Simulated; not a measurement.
A structure of fcc Pt (0 0 1) on tetragonal PbTiO3 (0 0 1) (film strained to the substrate, started from cuts of the bulks and a machine-learned relaxation; slabs Pb3Ti3O9 and Pt12, which can lie off the formulas) off equilibrium:

```xyz
27
Lattice="3.8390 0.0000 0.0939 0.0000 3.8390 -0.0703 0.6618 0.4633 27.6356" Properties=species:S:1:pos:R:3 pbc="T T T"
Pb     0.9970     3.9106     1.1863
Ti     2.2266     1.9585     4.1431
O      2.2188     1.9926     2.3796
O      2.2058     3.8609     4.6164
O      0.2856     1.9341     4.6146
Pb     0.2474     3.8887     6.1934
Ti     2.1163     1.9811     8.8850
O      2.1585     1.9462     7.1146
O      2.1058     3.9155     9.2975
O      0.1854     1.9992     9.2977
Pb     0.1473     3.9235    10.8835
Ti     1.9834     2.2005    13.3520
O      2.0353     2.1323    11.5767
O      1.9607     4.1556    13.7327
O      0.0466     2.2525    13.7119
Pt     1.8242     2.4074    18.0872
Pt     3.7431     0.4894    18.1792
Pt     3.8062     2.3547    15.9891
Pt     1.8857     0.4323    15.9856
Pt     1.6913     2.5459    22.3867
Pt     3.6109     0.6264    22.4619
Pt     3.6720     2.4870    20.2902
Pt     1.7523     0.5677    20.2769
Pt     1.5735     2.5659    26.5941
Pt     3.5044     0.6615    26.7693
Pt     3.5553     2.5698    24.5727
Pt     1.6373     0.6484    24.5496
```

All values below come from PBE (plane waves to 420 eV, PAW). Scalar-relativistic, without spin–orbit coupling; the runs are not spin-polarised. Its k-point mesh 8×8×1, Fermi–Dirac width 0.05 eV.

Q: What forces act on the atoms (eV/Å, in the order given), and what is the pressure?

A: 
```csv
atom,Fx,Fy,Fz
Pb1,-0.111,0.110,0.740
Ti2,-0.037,0.078,0.452
O3,0.018,-0.107,-0.197
O4,-0.018,0.034,-0.089
O5,0.050,-0.020,-0.064
Pb6,0.006,0.039,-0.020
Ti7,0.007,0.007,-0.655
O8,-0.011,0.028,0.273
O9,-0.017,0.060,0.222
O10,-0.015,0.051,0.192
Pb11,-0.003,0.112,-0.661
Ti12,0.009,-0.063,-0.325
O13,-0.020,-0.025,0.890
O14,-0.040,0.000,1.011
O15,-0.035,0.071,1.015
Pt16,-0.013,0.021,0.068
Pt17,-0.002,0.011,-0.070
Pt18,0.042,-0.079,-0.507
Pt19,0.030,-0.072,-0.552
Pt20,0.005,-0.024,0.030
Pt21,0.018,-0.033,-0.043
Pt22,0.008,-0.017,-0.106
Pt23,0.021,-0.030,-0.054
Pt24,0.067,-0.055,-0.670
Pt25,0.054,-0.015,-0.504
Pt26,-0.016,-0.039,0.004
Pt27,0.004,-0.044,-0.378
```

Pressure: -0.58 GPa.
